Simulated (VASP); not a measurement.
## AlN: stress against strain

AlN (zinc blende, F-43m, 10.415 Å³/atom and stress up to 0.02 GPa in the relaxed cell, cube axes along x, y and z) under a strain ε along a cube axis (axis z), the other axes held. r2SCAN in VASP (plane waves, PAW), 600 eV, 12×12×12 Γ-centred mesh, Gaussian smearing 0.05 eV; ions are relaxed, or left where forces stay under 0.02 eV/Å, within the symmetry of each cell. Stress is positive for a compressed cell.

Here s stands for strain and y for stress zz.

```
strain (%)  stress zz (GPa)
----------  ---------------
-3.00                     ?
-1.50                  4.66
-1.00                  3.09
-0.50                  1.53
0.00                  -0.02
0.50                  -1.57
1.00                  -3.11
1.50                  -4.64
```

Taking a straight line for y over the 7 complete rows: Means: s 0, y -0.009. About the means, the sum of products is -21.700 and the sum of squares of s is 7.0000; the slope is their ratio. Least squares gives y = -0.009 - 3.1000·s. Residuals (row less fit): 0.019, -0.001, -0.011, -0.011, -0.011, -0.001, 0.019; standard error 0.015 (degrees of freedom: 5). The slope gives the elastic constant C11 = 310.0 ± 0.6 GPa (± standard error of the fit, which holds the terms cut off).

Q: What does the fit predict for y at s = -3.00, and how far is the calculated value from it?

A: y = -0.009 - 3.1000 × (-3.0) = 9.291 GPa. The calculation gives 9.38 GPa, 0.089 GPa above the prediction (0.6 % of the range of y in the table). The row lies outside the fitted rows, so this is an extrapolation. From the scatter of the fitted rows alone, a prediction at this place has a standard error of 0.023 GPa, so the miss is 3.9 times that.

A polynomial of degree 2 through the 12 other runs of the series gives 9.39 there, so most of the miss is curvature that the fit leaves out. AlN is here a metastable form; wurtzite is the usual one. Rows are the converged runs of the series near zero and its far end, less any whose ions stayed unrelaxed beside relaxed ones; series whose fitted rows scatter by over a few per cent of the range, as at a crossing or softening among them, aren't shown in this form. Most that stay on the fit to the last digits aren't either.
